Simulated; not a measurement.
**S on the 1x1 (111) surface of fcc Pt, one in a 2x1 cell, started at the site 'hollow Pt-Pt-Pt over Pt at depth 2.3 Å'**

All values below come from PBE (plane waves to 420 eV, PAW).

Model: 9-atom slab, 6.9 Å thick at the start under the adsorbate (thin: gaps and levels are the slab's own), 6x12x1 mesh, Fermi-Dirac 0.1 eV, dipole correction, 4 atoms held, the rest relaxed; held to the start's symmetry, so lower structures may exist; no spin, no spin-orbit, no U, no dispersion correction. At the end it is bonded to 3 Pt. In PBE this state lies 0.19 eV over the lowest of the starts that converged ('bridge Pt-Pt (span 2.8 Å)').

```
Property                                                                                                                   Value
--------------------------------------------------------------------------------------  ----------------------------------------
adsorption energy against ⅛ S8(g)                                                                                       -0.88 eV
work function of the top face                                                                                            4.72 eV
change of the work function                                                                                             -0.96 eV
change of the step from the bottom to the top vacuum level, against the clean slab                                      -0.97 eV
energy released by relaxation                                                                                            0.27 eV
height of the binding atom over the mean of the host atoms within 0.3 Å of the top one                                   1.648 Å
nearest host atoms of the binding atom                                                              Pt at 2.27 Å, 2 Pt at 2.35 Å
largest move of a host atom                                                                                               0.21 Å
cost                                                                                               around 4 core-minutes (rough)
```

A negative adsorption energy means that the adsorbate is more stable on the surface than in its reference.
